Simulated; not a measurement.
The parent structure is HgTe in the zinc blende structure (space group F-43m, No. 216).

```yaml
crystal:
  lattice:
    - [0.00000, 3.25489, 3.25489]
    - [3.25489, 0.00000, 3.25489]
    - [3.25489, 3.25489, 0.00000]
  atoms:
    - { symbol: Hg, position: [0.00000, 0.00000, 0.00000] }
    - { symbol: Te, position: [0.25000, 0.25000, 0.25000] }
```

The values are results of PBEsol/PAW, scalar-relativistic without spin-orbit coupling, not measurements.

For the base:

- Pressure: 0.0 GPa
- Band gap: zero

Now apply this change: the cell is scaled by 1.0100 in all directions, atoms relaxed at fixed cell.

Question: What does the calculation give for the energy relative to the base after the change?

Answer: The energy grows by 3.9 meV/atom.

Question: What does the calculation give for the pressure after the change?

Answer: The pressure goes from zero to -1.2 GPa.

Question: What happens to the band gap?

Answer: The band gap is still zero.

The mesh was chosen for an insulator and is coarse for the gapless case. Spin-orbit coupling, missing from the scalar runs, can matter with Hg and Te. The cells carry an imposed strain or load. No phonon test of stability was made. The final runs are not spin-polarised. The zero gap is a property of the material: zinc blende HgTe is a semimetal with inverted bands, whose highest filled and lowest empty levels are degenerate at Γ by cubic symmetry, which a uniform scaling of the cell keeps.
